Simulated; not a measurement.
Take a 16-atom supercell of KBr in the rock salt structure (space group Fm-3m, No. 225; a = 6.705 Å) at its relaxed geometry as the base.

(Cell as relaxed with PBE.)

Levels (PAW): PBE (420 eV, no SOC); r2SCAN (500 eV, no spin-orbit coupling).

Each level relaxes its own structure.

Perturbation: one Br atom is replaced by Cl, atoms relaxed at fixed cell, starting from a slightly rattled geometry.

| quantity | PBE | r2SCAN |
|---|---|---|
| largest displacement of a host atom from its site in the perfect cell | 0.05 Å | 0.05 Å |
| pressure | -0.2 GPa | -0.3 GPa |

The two agree on the largest displacement of a host atom from its site in the perfect cell. Neither level is exact; r2SCAN is the comparison here, not a measurement.

The cell is small, so the values are those of an ordered compound at a high defect concentration; dilute-limit values will differ. Cl on a Br site replaces one closed-shell halide ion by another, so the ground state is non-magnetic.
